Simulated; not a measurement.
GaN/Al0.5Ga0.5N wurtzite (10-10) superlattice on GaN (the alloy is one fixed pattern in a 16-atom cell, repeated, and so ordered), space group P1.

```
CELL_PARAMETERS angstrom
      6.43626     0.00000     0.00000
      0.00000     5.24372     0.00000
      0.00000     0.00000    27.46942
ATOMIC_POSITIONS crystal
  Ga 0.99933 0.00117 0.00085
  Ga 0.50075 0.00115 0.00113
  N  0.99988 0.37844 0.00111
  N  0.50016 0.37830 0.00126
  Ga 0.24988 0.50166 0.03488
  Ga 0.75016 0.50154 0.03507
  N  0.24977 0.87852 0.03469
  N  0.75031 0.87817 0.03514
  Ga 0.24982 0.00188 0.10241
  Ga 0.75021 0.00184 0.10266
  N  0.24990 0.37863 0.10254
  N  0.75011 0.37848 0.10268
  Ga 0.00013 0.50196 0.13645
  Ga 0.49987 0.50197 0.13636
  N  0.00027 0.87864 0.13647
  N  0.49976 0.87861 0.13630
  Ga 0.00018 0.00213 0.20412
  Ga 0.49980 0.00216 0.20390
  N  0.00009 0.37886 0.20412
  N  0.49988 0.37879 0.20401
  Ga 0.25018 0.50223 0.23790
  Ga 0.74978 0.50224 0.23782
  N  0.25044 0.87893 0.23793
  N  0.74954 0.87890 0.23776
  Ga 0.25110 0.00168 0.30559
  Ga 0.74885 0.00175 0.30536
  N  0.25039 0.37902 0.30557
  N  0.74953 0.37897 0.30546
  Ga 0.99977 0.50143 0.33927
  Ga 0.50015 0.50144 0.33967
  N  0.99950 0.87879 0.33867
  N  0.50048 0.88059 0.34038
  Ga 0.99895 0.99972 0.40631
  Al 0.50084 0.99878 0.40600
  N  0.99956 0.38238 0.40761
  N  0.50024 0.36959 0.40745
  Al 0.25166 0.49860 0.43813
  Al 0.74813 0.49813 0.43858
  N  0.25658 0.86769 0.43716
  N  0.74292 0.86930 0.43898
  Ga 0.25213 0.99936 0.50453
  Al 0.74832 0.99859 0.50418
  N  0.25071 0.37979 0.50354
  N  0.74955 0.36715 0.50332
  Ga 0.99844 0.49955 0.53724
  Ga 0.50186 0.49921 0.53787
  N  0.99371 0.88016 0.53613
  N  0.50708 0.88173 0.53835
  Ga 0.99813 0.99895 0.60414
  Al 0.50159 0.99793 0.60408
  N  0.99937 0.38231 0.60564
  N  0.50039 0.36925 0.60562
  Al 0.25154 0.49827 0.63613
  Al 0.74820 0.49775 0.63677
  N  0.25631 0.86752 0.63498
  N  0.74302 0.86873 0.63725
  Ga 0.25210 0.99899 0.70245
  Al 0.74832 0.99821 0.70232
  N  0.25071 0.37953 0.70156
  N  0.74954 0.36668 0.70146
  Ga 0.99850 0.49915 0.73530
  Ga 0.50178 0.49878 0.73596
  N  0.99386 0.87967 0.73414
  N  0.50691 0.88135 0.73644
  Ga 0.99813 0.99853 0.80210
  Al 0.50157 0.99740 0.80221
  N  0.99931 0.38176 0.80366
  N  0.50040 0.36882 0.80372
  Al 0.25131 0.49775 0.83417
  Al 0.74838 0.49725 0.83486
  N  0.25588 0.86695 0.83298
  N  0.74347 0.86833 0.83538
  Ga 0.25087 0.99918 0.90040
  Al 0.74932 0.99843 0.90048
  N  0.25017 0.37901 0.89957
  N  0.74991 0.36641 0.89958
  Ga 0.99864 0.49978 0.93341
  Ga 0.50143 0.49972 0.93361
  N  0.99417 0.87964 0.93289
  N  0.50609 0.87934 0.93338
```

Method: PBE (plane waves to 420 eV, PAW). Scalar-relativistic, without spin–orbit coupling; PBE gaps are too small against experiment. Its k-point mesh 4×5×1, Fermi–Dirac width 0.01 eV.

### Question
List the levels next to the gap at Γ of this cell's own (folded) zone, from the top of the valence band (the table ends after a fixed count of bands, which can cut a degenerate set).

### Answer
```csv
band,E − E_v (eV)
v4,-0.177
v3,-0.095
v2,-0.043
v1,0.000
c1,2.042
c2,2.812
c3,2.819
c4,3.844
```
